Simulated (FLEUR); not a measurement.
Input and output of a self-consistent single point for a sheet of Te2Pt (3 atoms in the cell) (FLEUR).

Method of the run: FLEUR with PBE, all-electron FLAPW (FLEUR, film geometry), scalar-relativistic valence.

The change in words: lattice scaled in the plane by 0.98; dVac: 12.73 bohr → 12.67 bohr; dTilda: 15.23 bohr → 15.17 bohr. Reference geometry:
```
CELL_PARAMETERS angstrom
      4.01356     0.00000     0.00000
     -2.00678     3.47585     0.00000
      0.00000     0.00000    17.26327
ATOMIC_POSITIONS crystal
  Pt 0.00000 0.00000 0.50000
  Te 0.33333 0.66667 0.59452
  Te 0.66667 0.33333 0.40548
```

Reference input (self-consistent single point, DFT, PBE, all-electron FLAPW (FLEUR, film geometry), scalar-relativistic valence): Kmax = 4.5 1/bohr; GmaxXC = 22.5 1/bohr; xcFunctional = pbe; jspins = 1; l_soc = F; mode = hist; fermiSmearingEnergy = 0.00367493 Htr; mesh (inpgen div1-3) = 8 8 1; inpgen gamma flag = true; Gmax = 22.5 1/bohr; numbands = 0; maxIterBroyd = 99. This run's input differs from it in these lines:

```diff
@@ -3,4 +3,4 @@
 &input film=t /
-7.5845394519 0.0000002825 0.0000000000
--3.7922699706 6.5684037001 0.0000000000
+7.4328489464 -0.0000001204 0.0000000000
+-3.7164243689 6.4370360702 0.0000000000
 0.0000000000 0.0000000000 15.1666988448 12.1666988448
@@ -42,6 +42,6 @@
       <xi:include xmlns:xi="http://www.w3.org/2001/XInclude" href="sym.xml"> </xi:include>
-      <filmLattice scale="1.0" dVac="12.7300" dTilda="15.2300">
+      <filmLattice scale="1.0" dVac="12.6700" dTilda="15.1700">
          <bravaisMatrixFilm>
-            <row-1>    7.5845394518999996     0.0000002825000000</row-1>
-            <row-2>   -3.7922699706000000     6.5684037001000002</row-2>
+            <row-1>    7.4328489464000000    -0.0000001204000000</row-1>
+            <row-2>   -3.7164243688999998     6.4370360701999996</row-2>
          </bravaisMatrixFilm>
```

Output (repeated stretches shortened):

```
 Iteration:     1   Distance:      10.69525494 me/bohr^3
 Iteration:     2   Distance:       9.60759722 me/bohr^3
 Iteration:     3   Distance:       4.53984463 me/bohr^3
 Iteration:     4   Distance:       1.39231637 me/bohr^3
 Iteration:     5   Distance:       1.12272334 me/bohr^3
   [... 16 lines left out ...]
 Iteration:    22   Distance:       0.00002931 me/bohr^3
 Iteration:    23   Distance:       0.00002244 me/bohr^3
 Iteration:    24   Distance:       0.00001786 me/bohr^3
 Iteration:    25   Distance:       0.00000402 me/bohr^3
 Reset of history
 Run finished successfully
 Stop message:
   Structural relaxation: new displacements generated

[file out, last iteration]
             iter=     26
[...]
          vacuum :                            -0.0023623338
 9990nmzxy=  100
 9992nmzdiff=  153
          vacuum :                            -0.0284032752
          total density-effective poten   -5.5154636314E+04
          vacuum :                            -0.0242885003
          total charge density-energy d   -7.0956649916E+02
 Updated energy parameters for spin:           1
[...]
 fermi energy and band-weighting factors:

[...]
FERMIE:
          first approx. to ef    (T=0)  :  -0.159711 htr   (energy of the highest occ. eigenvalue)
          number of occ. states  (T=0)  :        309
          first approx. to seigv (T=0)  :-108.441766 htr
   [... lines left out ...]
FERHIS:  Fermi-Energy by histogram:
          bandgap                     :   0.001052 htr
          charge neutrality (T=0)     :   0.125000    (zero if the highest occ. eigenvalue is "entirely" occupied)
     EF_NEWTON:  Adjust Fermi-Energy by Newton-Method.
 Direct bandgap for spin            1 :    3.0193774874812007E-002  Htr
 ---->    free energy=                    -32040.4386694110 htr
   [... lines left out ...]
      extrapolation for T->0
 ---->    total electron energy=          -32040.4378834184 htr
[...]
```

The run converged in 25 iterations. FLEUR gives forces in its relaxation mode, with a further iteration, so its stop message speaks of a relaxation. Against the reference run the free energy goes down by 40.1 meV/atom.

The starting cell was generated: these elements placed on a structure prototype, without a prior relaxation; it need not be a known phase or ordering of this composition. For this run, on top of that: lattice scaled in the plane by 0.98. Spin-orbit coupling is off. Spin polarisation is off. Values depend on the basis (sphere radii, cutoffs, local orbitals), which need not be converged. The atoms are not relaxed in this geometry. The log's line on a gap gives a spacing of levels on this mesh, which the program prints for metals too.

Cost on one core of a shared machine: roughly 8 min.
